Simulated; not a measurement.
# A computed series for SnS2: pressure series

Start from SnS₂ in the CdI2 type structure (space group P-3m1, No. 164; a = 3.626 Å, c = 5.573 Å; layered, stacked along the Cartesian z axis).

Cell and atoms are relaxed at each pressure.

Level of theory: PBEsol-D3(BJ), PAW, cutoff 420 eV, scalar-relativistic without spin-orbit coupling.

| variant | band gap | c/a ratio | shortest interatomic distance | density |
|---|---|---|---|---|
| base | 0.96 eV | 1.537 | 2.560 Å | 4.78 g/cm³ |
| pressure −1 GPa | … | … | … | … |
| pressure 1.8 GPa | 0.81 eV | 1.502 | 2.550 Å | 4.98 g/cm³ |
| pressure 18 GPa | zero | 1.401 | 2.487 Å | 5.91 g/cm³ |
| pressure 30 GPa | zero | 1.383 | 2.453 Å | 6.35 g/cm³ |
| pressure 45 GPa | zero | 1.379 | 2.417 Å | 6.81 g/cm³ |
| pressure 60 GPa | zero | 1.415 | 2.389 Å | 7.21 g/cm³ |

Problem. Fill in the withheld entries from the trend.

Solution. 
- pressure −1 GPa, band gap: 1.10 eV
- pressure −1 GPa, c/a ratio: 1.569
- pressure −1 GPa, shortest interatomic distance: 2.566 Å
- pressure −1 GPa, density: 4.64 g/cm³

The mesh was chosen for an insulator and is coarse for the gapless case. Load acts through the strain it causes; cell and atoms are relaxed under it. Whether these cells are dynamically stable was not tested. No other phases were tried under pressure. The final runs are not spin-polarised. A zero or small gap of SnS2 under pressure 18 GPa and SnS2 under pressure 30 GPa can be the functional's error rather than a property of the material.
